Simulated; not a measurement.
An input (PBE (plane waves to 420 eV, PAW, spin-orbit coupling left out)):

Input:
```yaml
crystal:
  lattice:
    - [2.7502798041, 0, 0]
    - [0, 2.7502798041, 0]
    - [1.3751399021, -1.3751399021, 1.9016314664]
  atoms:
    - { symbol: Rh, position: [0, 0, 0] }
basis: { ecutwfc: 420, ecutrho_ratio: 4, xc_grid: 2, fft_grid_basis: typed }
kpoints: { mp_grid: { grid: [29, 29, 29] } }
hamiltonian:
  xc: pbe
  dispersion: none
  pseudopotentials: { kind: paw }
scf: { occupations: { method: fermi_dirac, width: 0.1 } }
relax: { f_tol: 0.005, max_steps: 50, cell: { stress_tol: 0.01, fix: [a, b, gamma] } }
output: { forces: true, stress: true }
checkpoint: { write: state.ck, write_every: 1000 }
```

Q: Which symmetry and how many k-points will the program report, and about how many plane waves at Γ?

A: Space group I4/mmm (ITA 139) with 16 operations, k-points 1800 of 24389, and 283 plane waves at Γ.

Q: And the final pressure?

A: -3.92 GPa (compression positive).

The cells carry an imposed strain or load. No phonon test of stability was made. The final runs are not spin-polarised. The cell was made from Rh in the fcc (Cu type) structure (space group Fm-3m, No. 225) by this change: biaxial strain +1.50 %, plane normal [001], relaxed out of plane.
